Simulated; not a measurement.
## A computed series for I4/mmm La3Ni2O7: pressure series

Consider La$_{3}$Ni$_{2}$O$_{7}$ (space group I4/mmm, No. 139; non-magnetic; the untilted bilayer Ruddlesden–Popper structure, known at high pressure; at ambient pressure the real compound is orthorhombic, with tilted octahedra).

```
La3Ni2O7
1.0
   -1.92152     1.92152    10.16544
    1.92152    -1.92152    10.16544
    1.92152     1.92152   -10.16544
La Ni O
3 2 7
Direct
  0.50000   0.50000   0.00000
  0.67863   0.67863   0.00000
  0.32137   0.32137   0.00000
  0.09664   0.09664   0.00000
  0.90336   0.90336   0.00000
  0.90377   0.40377   0.50000
  0.09623   0.59623   0.50000
  0.40377   0.90377   0.50000
  0.59623   0.09623   0.50000
  0.79553   0.79553   0.00000
  0.20447   0.20447   0.00000
  0.00000   0.00000   0.00000
```

Cell and atoms are relaxed at each pressure.

Method: PBE (PAW; 420 eV plane waves; no spin-orbit coupling).

```json
[
 {"variant": "base", "volume per atom": "12.51 Å³", "c/a ratio": "5.290"},
 {"variant": "pressure 0.3 GPa", "volume per atom": "…", "c/a ratio": "5.292"},
 {"variant": "pressure 0.7 GPa", "volume per atom": "…", "c/a ratio": "5.291"},
 {"variant": "pressure 1.5 GPa", "volume per atom": "12.40 Å³", "c/a ratio": "5.291"},
 {"variant": "pressure 3 GPa", "volume per atom": "…", "c/a ratio": "5.289"}
]
```

Q: Fill in the withheld entries from the trend.

A: 
- pressure 0.3 GPa, volume per atom: 12.49 Å³
- pressure 0.7 GPa, volume per atom: 12.46 Å³
- pressure 3 GPa, volume per atom: 12.29 Å³

Load acts through the strain it causes; cell and atoms are relaxed under it. The small rise in c/a from the base to 0.3 GPa is within what the base cell's leftover stress can cause, and is no effect of pressure. Whether these cells are dynamically stable was not tested. Starting moments died away, wholly or in part, for the base; another magnetic solution may exist. No Hubbard U is applied and the magnetic state is the run's own (La3Ni2O7 not spin-polarised; La3Ni2O7 non-magnetic); small cells can't hold the antiferromagnetic order that many such compounds have, so gaps and moments can be off. The final runs are not spin-polarised. An odd electron count without spin: La3Ni2O7.
